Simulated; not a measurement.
# A computed series for SnTe: pressure series

The reference is SnTe in the rock salt structure (space group Fm-3m, No. 225; a = 6.289 Å).

Cell and atoms are relaxed at each pressure.

Levels (PAW): PBEsol (420 eV, scalar-relativistic without spin-orbit coupling); r2SCAN (500 eV, no spin-orbit coupling); PBEsol+SOC (420 eV, spin-orbit coupling included).

Band gaps by level, read from the sampled k-points, all at the geometries relaxed with PBEsol:

```tsv
case	PBEsol	r2SCAN	PBEsol+SOC
base	0.16 eV	under 0.05 eV	0.26 eV
P = −2 GPa	under 0.05 eV	0.16 eV	0.17 eV
P = −1 GPa	0.09 eV	0.08 eV	0.24 eV
P = 15 GPa	zero	zero	zero
P = 30 GPa	zero	zero	zero
P = 50 GPa	zero	zero	zero
P = 75 GPa	zero	zero	zero
P = 100 GPa	zero	zero	zero
```

The PBEsol values of 0.16 and 0.09 eV without spin-orbit coupling are not true gaps. They shrink as the cell expands, which points to inverted bands at L. Without spin-orbit coupling, inverted bands of opposite parity cross on a ring around L, which the sampled k-points miss, so the true gap there is zero. Spin-orbit coupling opens a gap at this crossing. The smallest gap can then lie beside L, between the sampled k-points, so the nonzero PBEsol+SOC values are upper bounds to the true gap.

The other levels were not relaxed again; they use the same geometry. Differences between runs with and without spin-orbit coupling are approximate. Spin-orbit coupling is missing from the scalar runs, and it is large for Te. Relaxations keep the symmetry of their start, so a distortion to a lower symmetry or another phase is not found. So far from ambient conditions the real material may have changed phase. A zero or small gap at this level can be the functional's error rather than a property of the material.
